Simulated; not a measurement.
Start from Ti in the hcp (Mg type) structure (space group P6_3/mmc, No. 194; relaxed with 0.1 eV smearing).

```
CELL_PARAMETERS angstrom
      2.93978     0.00000     0.00000
     -1.46989     2.54592     0.00000
      0.00000     0.00000     4.65400
ATOMIC_POSITIONS crystal
  Ti 0.66667 0.33333 0.75000
  Ti 0.33333 0.66667 0.25000
```

Cartesian axes are those of the cell as printed.

Calculations: DFT with PBE, PAW potentials and a 420 eV plane-wave cutoff, spin-orbit coupling left out.

Strains are applied to the cell and any free atomic positions relax.

One change was made to it. Results:

The largest internal atomic displacement comes out as 0.011 Å; the pressure (mean of the normal stresses, compression positive) goes from zero to 1.1 GPa; the energy goes up by 0.9 meV/atom.

Task: Name the change that was made.
(A) uniaxial strain ε_xx = −2.00 %
(B) uniaxial strain ε_xx = −1.00 %
(C) uniaxial strain ε_xx = −2.50 %
(D) uniaxial strain ε_xx = +1.00 %
(E) uniaxial strain ε_xx = −3.00 %

Result: B, uniaxial strain ε_xx = −1.00 %. For comparison, the pressure in the other runs: uniaxial strain ε_xx = −2.00 % gives 2.3 GPa; uniaxial strain ε_xx = −3.00 % gives 3.5 GPa; uniaxial strain ε_xx = −2.50 % gives 2.9 GPa; uniaxial strain ε_xx = +1.00 % gives -1.1 GPa.

Stability against distortions was not tested. The final runs are not spin-polarised.
